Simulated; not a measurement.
Subject: the formation energy of K2CF6 (Fm-3m) from the elements. Reaction: C (graphite) + 2 K (bcc) + 3 F2 (gas) → K2CF6 (Fm-3m). Negative: the products are lower in energy. The value is per atom of the solid.

K2CF6 (Fm-3m), 9 atoms in the cell; this is a structure built by hand that this text hasn't matched to a measured one, k-point mesh 8×8×8 on the run's own vectors.
```
K2CF6
1.0
    0.00000     3.96719     3.96719
    3.96719     0.00000     3.96719
    3.96719     3.96719     0.00000
K C F
2 1 6
Direct
  0.75000   0.75000   0.75000
  0.25000   0.25000   0.25000
  0.00000   0.00000   0.00000
  0.80095   0.80095   0.19905
  0.19905   0.19905   0.80095
  0.19905   0.80095   0.19905
  0.80095   0.19905   0.80095
  0.19905   0.80095   0.80095
  0.80095   0.19905   0.19905
```

C (graphite, P6₃/mmc), 4 atoms in the cell, k-point mesh 18×18×6 on the run's own vectors. Conventional cell: a = b = 2.465 Å, c = 6.742 Å, α = β = 90.00°, γ = 120.00°.

K (bcc, Im-3m), 1 atom in the cell, k-point mesh 16×16×16 on the run's own vectors. Conventional cell: a = 5.1737 Å, b = 5.1737 Å, c = 5.1737 Å, α = 90.00°, β = 90.00°, γ = 90.00°.

An isolated F2 molecule (singlet) in a box of 11 × 11 × 13 Å.

Computed with an electronic-structure code (plane waves, PAW), the program's default PAW set, cutoff 420 eV, 500 eV for r2SCAN. The structures are at rest with PBE+D3(BJ); other levels are single points on them. HSE06 runs on coarser k-point meshes, mended by the PBE difference between the two meshes. Some cells are metallic or hold partly filled levels, where a hybrid on a coarse mesh is less sure. Neutral cells; Fermi-Dirac smearing of at most 0.10 eV in the solids, energies taken to zero width. The lattices are those relaxed with PBE+D3(BJ), so at other levels the solids can be strained, which adds to the spread. A dispersion term (D3(BJ), or D4 for r2SCAN) was computed beside these levels and is taken off wherever the name lacks it. Nuclei at rest; no vibrational terms. The structures are the rest points that the relaxations reached, not proven lowest.

**Question.** What value does PBE give?

**Answer.** -1.85 eV/atom, for C (graphite) + 2 K (bcc) + 3 F2 (gas) → K2CF6 (Fm-3m).

**Question.** What do the other levels give, and how wide is the spread?

**Answer.** 
| Method | value (eV/atom) | less PBE |
|---|---|---|
| PBE+D3(BJ) | -1.91 | -0.06 |
| r2SCAN+D4 | -2.05 | -0.20 |
| HSE06 | -1.91 | -0.06 |

The levels span 0.20 eV/atom, from r2SCAN+D4 (-2.05) to PBE (-1.85).

The program is an electronic-structure code.
